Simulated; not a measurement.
Consider AlNi in the CsCl type structure (space group Pm-3m, No. 221; a = 2.894 Å; relaxed with 0.1 eV smearing). Axes: x, y, z lie along the cube axes.

Method: PBE, scalar-relativistic without spin-orbit coupling.

Base values:

```
Quantity    Value
--------  -------
Pressure  0.0 GPa
```

The change: strain tensor (xx, yy, zz, yz, xz, xy) = (−0.85, +1.08, −1.55, +1.97, −0.09, −1.85) %, atoms relaxed at fixed cell.

Q: Estimate the effect on the energy relative to the base.

A: The energy increases by 16 meV/atom.

Q: What happens to the pressure?

A: The pressure goes from zero to 2.8 GPa.

No symmetry-breaking start was tried, so stability is untested. Starting moments died away in a run here; a magnetic solution may still exist. No spin polarisation for AlNi.
